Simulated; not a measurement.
System: cubic perovskite BaZrO₃. Method: LDA (PAW).

Settings: plane-wave cutoff 520 eV, 8×8×8 k mesh, Fermi–Dirac smearing 0.01 eV, scalar-relativistic PAW data made under PBE.

Pressure at four volumes; x = ln(V/14.268 Å³). One pressure is withheld.

| V (Å³/atom) | x | P (GPa) |
|---|---|---|
| 13.412 | -0.0619 | ? |
| 13.697 | -0.0408 | 7.83 |
| 14.268 | 0.0000 | 0.00 |
| 15.124 | 0.0583 | -8.98 |

Task: Pass a parabola P(x) through the three rows shown, estimate the bulk modulus and its pressure derivative near zero pressure, and predict the withheld pressure.

Result: Slopes between the rows: (0.00 − (7.83))/(0.0000 − (-0.0408)) = -191.91 and (-8.98 − (0.00))/(0.0583 − (0.0000)) = -154.03 GPa. Their difference over the span 0.0991 is c = 37.88/0.0991 = 382.2 GPa, so P(x) = 7.83 + (-191.91)(x − (-0.0408)) + 382.2 (x − (-0.0408))(x − (0.0000)). At the middle row B = −dP/dx = −[-191.91 + 382.2 × 0.0408] = 176.3 GPa, and B′ = dB/dP = 2c/B = 4.3. At x = -0.0619 the parabola gives 12.38 GPa; the run gives 12.42 GPa. The Birch–Murnaghan fit to the energies at all volumes has B0 = 175 GPa and B′ = 4.4.

Measured, for comparison: bulk modulus 189 GPa (temperature not stated, not corrected to a static lattice; as tabulated in Sepliarsky et al. (2023), arXiv:2212.03924). Computed less measured: bulk modulus -7 %.

Note: the relaxation could not lower the start's symmetry, so the cell can be a saddle point above a distorted one.

Spin–orbit coupling is not included.

The program is a first-principles code.
